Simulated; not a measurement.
Structure of liquid or glassy (it is in mid-quench) carbon (C128) (periodic cell): The frame is taken from the quench, at a set temperature of 2025 K (mean kinetic temperature of the ramp that ends there 2543 K), run with the CHGNet potential and a short-range wall. The volume is set by the preparation, not predicted. It is a model cell: composition and starting density were chosen by hand, and all elements were melted together. Levels lie close to the Fermi energy in this frame, and no moments were tried. The stretch lasted under a few ps.

```
CELL_PARAMETERS angstrom
     10.44241     0.00000     0.00000
      0.00000    10.44241     0.00000
      0.00000     0.00000    10.44241
ATOMIC_POSITIONS crystal
  C  0.70188 0.59458 0.63802
  C  0.67467 0.05916 0.19984
  C  0.21902 0.97747 0.55262
  C  0.81112 0.89297 0.61994
  C  0.45975 0.40715 0.72848
  C  0.02786 0.40172 0.94880
  C  0.01813 0.14610 0.28799
  C  0.17440 0.69127 0.95130
  C  0.06472 0.76030 0.89782
  C  0.46793 0.70257 0.92560
  C  0.92377 0.98223 0.62164
  C  0.48985 0.82782 0.90424
  C  0.08317 0.14054 0.65261
  C  0.19952 0.21964 0.70340
  C  0.80227 0.75233 0.82267
  C  0.98803 0.38701 0.23500
  C  0.66311 0.10871 0.75704
  C  0.27585 0.25013 0.26455
  C  0.31069 0.72442 0.49531
  C  0.77751 0.37243 0.01846
  C  0.19934 0.49086 0.78341
  C  0.89542 0.75466 0.32972
  C  0.80031 0.70806 0.23926
  C  0.41583 0.06583 0.28919
  C  0.08121 0.90737 0.09534
  C  0.32942 0.00497 0.51999
  C  0.40147 0.62574 0.82182
  C  0.80505 0.09545 0.18348
  C  0.23366 0.12831 0.16014
  C  0.09391 0.39350 0.06278
  C  0.58738 0.20129 0.67201
  C  0.56110 0.96621 0.59932
  C  0.26192 0.35216 0.35794
  C  0.16054 0.41883 0.54488
  C  0.99871 0.40400 0.72788
  C  0.89097 0.11851 0.27814
  C  0.91978 0.09915 0.84786
  C  0.64372 0.27147 0.56130
  C  0.79023 0.72515 0.11134
  C  0.60142 0.96264 0.74087
  C  0.45603 0.99203 0.51909
  C  0.00527 0.77360 0.25603
  C  0.07737 0.42326 0.82560
  C  0.91307 0.75906 0.91902
  C  0.03591 0.42133 0.58464
  C  0.10288 0.13784 0.16024
  C  0.13415 0.06668 0.52495
  C  0.45124 0.25917 0.42105
  C  0.80836 0.10824 0.04715
  C  0.40146 0.42222 0.10584
  C  0.75408 0.11500 0.84151
  C  0.64834 0.66848 0.40680
  C  0.64719 0.35622 0.31241
  C  0.71128 0.99815 0.42969
  C  0.87526 0.38327 0.91048
  C  0.30880 0.20459 0.06123
  C  0.28455 0.42456 0.56069
  C  0.84724 0.79875 0.69492
  C  0.11575 0.74733 0.33943
  C  0.98543 0.72545 0.55097
  C  0.61349 0.01787 0.33378
  C  0.43632 0.68539 0.29001
  C  0.50231 0.05257 0.99841
  C  0.78804 0.45429 0.67786
  C  0.57504 0.60252 0.65744
  C  0.49877 0.53043 0.73454
  C  0.02678 0.37085 0.36630
  C  0.51113 0.69107 0.42199
  C  0.98009 0.75702 0.67641
  C  0.35892 0.70835 0.70899
  C  0.38270 0.68473 0.06106
  C  0.69058 0.93796 0.54071
  C  0.28974 0.20230 0.77771
  C  0.33533 0.02031 0.18696
  C  0.77720 0.39413 0.34956
  C  0.59622 0.67324 0.16906
  C  0.34079 0.91922 0.11379
  C  0.73636 0.35402 0.58291
  C  0.46907 0.69079 0.17667
  C  0.19725 0.77078 0.55606
  C  0.03302 0.04568 0.08011
  C  0.25486 0.75053 0.03154
  C  0.39341 0.22998 0.85711
  C  0.09585 0.76390 0.76861
  C  0.48470 0.27760 0.76009
  C  0.50852 0.64429 0.53780
  C  0.61421 0.37606 0.18389
  C  0.45284 0.92683 0.99771
  C  0.87327 0.70353 0.47187
  C  0.21172 0.57947 0.17588
  C  0.70387 0.14418 0.99553
  C  0.03860 0.08259 0.43000
  C  0.76130 0.39714 0.13525
  C  0.93614 0.01108 0.48002
  C  0.74584 0.66473 0.50369
  C  0.38892 0.68415 0.58656
  C  0.53195 0.41008 0.08976
  C  0.99965 0.80478 0.11965
  C  0.27343 0.57412 0.88802
  C  0.16280 0.40072 0.40421
  C  0.59200 0.28716 0.41566
  C  0.82235 0.04631 0.39148
  C  0.82493 0.37268 0.47722
  C  0.68046 0.68248 0.27518
  C  0.31061 0.42408 0.68095
  C  0.97468 0.06711 0.72511
  C  0.85219 0.41944 0.22247
  C  0.39321 0.18919 0.31668
  C  0.22016 0.85730 0.08704
  C  0.32629 0.55396 0.09051
  C  0.21556 0.67089 0.27127
  C  0.59006 0.85593 0.81875
  C  0.21755 0.73315 0.69793
  C  0.86955 0.41949 0.78451
  C  0.60550 0.10514 0.07836
  C  0.68397 0.75339 0.84650
  C  0.92017 0.09160 0.99745
  C  0.39314 0.14558 0.97271
  C  0.32436 0.32075 0.14497
  C  0.95285 0.36260 0.48052
  C  0.35269 0.33848 0.46237
  C  0.31980 0.68392 0.34470
  C  0.50075 0.02800 0.39450
  C  0.66139 0.68848 0.05955
  C  0.90331 0.76508 0.04184
  C  0.09454 0.74349 0.47522
  C  0.10369 0.46134 0.16433
  C  0.62840 0.67244 0.94019
```

All values below come from PBE-D3(BJ), scalar-relativistic without spin-orbit coupling (plane waves to 420 eV, PAW). Sampling: one k-point at (1/4, 1/4, 1/4); Fermi-Dirac width 0.1 eV; no spin polarisation. One k-point is coarse where levels lie close to the Fermi energy, as here: forces can move by some tenths of an eV/Å on a denser mesh.

Q: What static pressure (without the ions' kinetic part) does the frame have on this sampling and cutoff?

A: 6.54 GPa

Q: Which atoms bear the largest forces, and how large is the r.m.s. force component?

A: C62 (14.81 eV/Å along [-0.17, 0.02, 0.99]), C15 (11.12 eV/Å along [0.96, 0.17, -0.20]), C100 (11.01 eV/Å along [-0.98, 0.08, 0.16]), C68 (10.42 eV/Å along [0.78, -0.27, -0.56]), C20 (9.95 eV/Å along [0.34, -0.08, -0.94]), C105 (9.38 eV/Å along [0.16, 0.25, 0.95]), C86 (8.79 eV/Å along [-0.62, 0.06, 0.79]), C12 (8.54 eV/Å along [-0.20, 0.92, 0.32]). The r.m.s. component is 3.13 eV/Å.
